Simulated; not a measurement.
Consider this model of silicon, C interstitial. The frame is taken from a snapshot of dynamics held at 750 K (mean kinetic temperature of the stretch 701 K), run with the CHGNet potential and a short-range wall. The name is that of the starting crystal, which the dynamics can distort; the cell is held at a set size, which can lie a per cent or two off the relaxed lattice, and any defect was built in by hand and is neutral. The stretch lasted under a few ps.

```
CELL_PARAMETERS angstrom
     10.83733     0.00000     0.00000
      0.00000    10.83733     0.00000
      0.00000     0.00000    10.83733
ATOMIC_POSITIONS crystal
  Si 0.00958 0.99762 0.21361
  Si 0.11020 0.38763 0.12340
  Si 0.00896 0.24924 0.97239
  Si 0.11518 0.12969 0.38830
  Si 0.27752 0.98335 0.00887
  Si 0.37785 0.40807 0.39086
  Si 0.24335 0.26310 0.25668
  Si 0.35314 0.13601 0.13112
  Si 0.99435 0.99828 0.77437
  Si 0.12276 0.36943 0.63556
  Si 0.98161 0.24511 0.52411
  Si 0.14894 0.12033 0.85263
  Si 0.22851 0.97971 0.50159
  Si 0.37755 0.35958 0.86348
  Si 0.27648 0.23385 0.73464
  Si 0.37965 0.09117 0.61018
  Si 0.96775 0.49333 0.24843
  Si 0.13001 0.86539 0.10362
  Si 0.00515 0.73723 0.99188
  Si 0.09791 0.60374 0.38144
  Si 0.26307 0.46814 0.01449
  Si 0.36624 0.86139 0.38925
  Si 0.22808 0.73492 0.26976
  Si 0.37381 0.62796 0.12269
  Si 0.00702 0.49023 0.78217
  Si 0.10584 0.86408 0.62935
  Si 0.00808 0.74799 0.49997
  Si 0.14945 0.60313 0.87477
  Si 0.23269 0.50767 0.51723
  Si 0.38044 0.88106 0.86108
  Si 0.26080 0.74829 0.74544
  Si 0.38810 0.62348 0.60232
  Si 0.48888 0.01239 0.25207
  Si 0.62101 0.35884 0.12003
  Si 0.48493 0.24458 0.01543
  Si 0.61424 0.14139 0.36184
  Si 0.74250 0.01010 0.99691
  Si 0.86391 0.39540 0.40408
  Si 0.76007 0.27573 0.26607
  Si 0.89013 0.14760 0.13503
  Si 0.51525 0.00168 0.74337
  Si 0.64500 0.37936 0.62539
  Si 0.51055 0.26754 0.50382
  Si 0.60987 0.13012 0.87624
  Si 0.78057 0.03185 0.43609
  Si 0.85996 0.36661 0.87090
  Si 0.74762 0.24984 0.75156
  Si 0.85333 0.12204 0.65505
  Si 0.52308 0.51714 0.23860
  Si 0.60737 0.88831 0.10978
  Si 0.49119 0.75538 0.99467
  Si 0.64175 0.62516 0.39648
  Si 0.72626 0.48115 0.97984
  Si 0.90347 0.86471 0.34052
  Si 0.74601 0.74617 0.25145
  Si 0.85208 0.60874 0.11487
  Si 0.50380 0.50148 0.75331
  Si 0.65112 0.87652 0.64044
  Si 0.51070 0.76938 0.51199
  Si 0.60854 0.62073 0.87856
  Si 0.77993 0.51800 0.52957
  Si 0.87941 0.85464 0.88174
  Si 0.75274 0.73742 0.76650
  Si 0.91072 0.63636 0.66206
  C  0.77409 0.98132 0.59209
```

These are PBE, scalar-relativistic without spin-orbit coupling (plane waves to 420 eV, PAW) values and carry that method's errors. Sampling: a 2×2×2 Γ-centred mesh; Fermi-Dirac width 0.02 eV; no spin polarisation.

Question: What static pressure (without the ions' kinetic part) does the frame have on this sampling and cutoff?

Answer: 3.38 GPa

Question: Give the DFT forces beside those of the CHGNet potential, and the mean absolute difference of the components.

Answer: 
```
atom     Fx     Fy     Fz  Fx CHGNet  Fy CHGNet  Fz CHGNet
----  -----  -----  -----  ---------  ---------  ---------
Si1    0.93   0.58   1.89       0.44       0.38       1.10
Si2   -0.58  -1.99   0.59      -0.25      -1.14       0.36
Si3    0.22  -0.03   1.59       0.09      -0.01       0.83
Si4    0.01  -0.46  -1.30      -0.06      -0.24      -0.60
Si5   -1.65   1.13  -1.04      -1.11       0.75      -0.70
Si6    0.29  -1.31  -1.58       0.12      -0.79      -0.61
Si7   -0.80   0.90   1.31      -0.44       0.51       0.77
Si8    0.43  -1.00   0.84       0.35      -0.54       0.63
Si9    0.26  -0.27  -1.58       0.06      -0.13      -0.87
Si10   0.19  -0.67   1.02       0.05      -0.36       0.42
Si11   0.02  -0.15  -1.20       0.18       0.06      -0.40
Si12  -0.42  -0.81   2.40      -0.21      -0.42       1.32
Si13   0.54   1.00  -0.06       0.30       0.63      -0.16
Si14   0.76   0.81   1.21       0.46       0.48       0.66
Si15  -1.01   0.19  -1.26      -0.71       0.21      -0.67
Si16   0.44   1.89  -0.65       0.12       1.05      -0.41
Si17   1.08   0.08  -0.05       0.70       0.19      -0.08
Si18   0.71  -0.48   1.33       0.31      -0.46       0.79
Si19   0.42  -2.07   0.68       0.28      -1.19       0.43
Si20   0.87   0.17  -0.72       0.62       0.08      -0.41
Si21   0.59   2.19  -1.23       0.36       1.20      -0.78
Si22  -0.03   0.98  -1.57      -0.14       0.51      -0.89
Si23   1.03   0.31  -1.60       0.62       0.21      -0.81
Si24  -0.47  -0.24   0.75      -0.15      -0.27       0.45
Si25   0.03  -0.78  -1.59       0.11      -0.42      -1.03
Si26   1.44   1.37   2.05       1.10       0.87       1.38
Si27  -1.99  -0.23  -0.71      -1.39      -0.26      -0.61
Si28   0.66   1.36   1.52       0.38       0.77       0.75
Si29   0.30  -0.41  -1.04       0.20      -0.29      -0.53
Si30   0.69  -0.39  -0.22       0.33      -0.45      -0.12
Si31  -0.72  -0.74  -0.68      -0.40      -0.43      -0.39
Si32  -0.42   0.42   2.44      -0.25       0.18       1.22
Si33  -0.88  -1.26  -0.32      -0.49      -0.64      -0.13
Si34   0.68   1.26   1.14       0.34       0.86       0.72
Si35   0.32  -0.24  -1.84       0.17       0.00      -1.15
Si36   0.58   0.68   0.06       0.36       0.35       0.25
Si37   1.43  -0.14   0.48       0.80      -0.02       0.29
Si38   1.77  -2.70  -1.39       1.48      -1.91      -1.07
Si39  -0.70  -1.26  -1.09      -0.64      -0.85      -0.72
Si40  -1.35  -0.06  -1.63      -0.83      -0.10      -1.06
Si41  -0.70  -0.76   0.19      -0.41      -0.35       0.08
Si42  -0.91   0.85   0.41      -0.73       0.74       0.10
Si43  -1.31  -1.00  -0.30      -0.67      -0.43      -0.27
Si44   0.80   0.60   0.63       0.45       0.31       0.40
Si45   0.47  -1.20  -0.46       0.45      -0.58      -0.42
Si46   1.58   0.43   0.71       1.23       0.34       0.71
Si47  -2.92   0.92   1.46      -2.32       0.66       1.16
Si48   2.22  -3.56  -1.42       2.41      -2.26      -1.37
Si49  -0.84  -0.48   1.42      -0.58      -0.25       0.65
Si50   0.94  -0.27   1.90       0.71      -0.17       1.16
Si51  -0.40  -0.22  -0.06      -0.24      -0.14      -0.02
Si52  -0.50   0.67  -0.53      -0.21       0.44      -0.28
Si53   0.50   0.55   1.63       0.28       0.41       1.16
Si54  -0.96   0.48   0.55      -0.75       0.16       0.45
Si55  -0.41   0.67  -1.05      -0.17       0.33      -0.68
Si56   0.09   1.06  -0.55       0.08       0.54      -0.31
Si57  -1.03  -1.19  -1.96      -0.59      -0.82      -1.17
Si58   0.33   0.38   0.21      -0.06      -0.21      -0.12
Si59   1.09  -0.91  -0.89       0.61      -0.51      -0.36
Si60   0.96   1.13   0.41       0.51       0.71       0.14
Si61  -1.83   1.91   1.60      -1.46       1.44       1.26
Si62  -1.19   2.32   0.78      -0.69       1.38       0.42
Si63  -0.44  -0.38  -0.41      -0.19      -0.20      -0.25
Si64  -1.12  -0.18  -1.29      -0.68      -0.19      -0.61
C65   -0.12   0.59   0.07      -0.26       0.28       0.01
```
(forces in eV/Å)
Mean absolute difference 0.353 eV/Å against an r.m.s. DFT component of 1.09 eV/Å.
